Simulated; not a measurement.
## Response to strain in TaC

The reference is TaC in the rock salt structure (space group Fm-3m, No. 225; relaxed with 0.1 eV smearing).

```yaml
crystal:
  lattice:
    - [0.00000, 2.23798, 2.23798]
    - [2.23798, 0.00000, 2.23798]
    - [2.23798, 2.23798, 0.00000]
  atoms:
    - { symbol: C, position: [0.00000, 0.00000, 0.00000] }
    - { symbol: Ta, position: [0.50000, 0.50000, 0.50000] }
```

Cartesian axes are those of the cell as printed.

Strains are applied to the cell and any free atomic positions relax; under biaxial strain the out-of-plane vector relaxes too; under stress the whole cell relaxes.

Levels (PAW, earlier PAW set): PBE (420 eV, spin-orbit coupling left out); r2SCAN (500 eV, scalar-relativistic without spin-orbit coupling).

The base cell above is that of PBE; each level relaxes its own structures.

Notes on the quantities. energy relative to the base: free energy F.

| case | energy relative to the base, PBE | energy relative to the base, r2SCAN |
|---|---|---|
| biaxial strain −3.51 %, plane normal [001], relaxed out of plane | +79 meV/atom | +81 meV/atom |
| biaxial strain −0.66 %, plane normal [001], relaxed out of plane | +2.5 meV/atom | +2.6 meV/atom |
| biaxial strain −4.02 %, plane normal [110], relaxed out of plane | +83 meV/atom | +87 meV/atom |
| biaxial strain +1.73 %, plane normal [111], relaxed out of plane | +12 meV/atom | +13 meV/atom |
| biaxial strain +4.61 %, plane normal [111], relaxed out of plane | +84 meV/atom | +88 meV/atom |
| isotropic strain +1.74 % | +29 meV/atom | +30 meV/atom |
| isotropic strain +5.07 % | +0.224 eV/atom | +0.232 eV/atom |
| uniaxial strain ε_zz = −4.29 % | +55 meV/atom | +56 meV/atom |
| uniaxial stress, 8 GPa compression along x | +3.0 meV/atom | +2.9 meV/atom |
| tensor shear ε_xy = −0.62 % | +1.0 meV/atom | +1.0 meV/atom |
| uniaxial stress, 5 GPa tension along z | +1.3 meV/atom | +1.3 meV/atom |
| tensor shear ε_xy = −2.13 % | +11 meV/atom | +12 meV/atom |

The two levels differ by at most about 8.8 meV/atom. They put the cases in the same order.

Beyond what the load breaks, stability against distortions was not tested. The final runs are not spin-polarised. An odd electron count without spin: TaC.
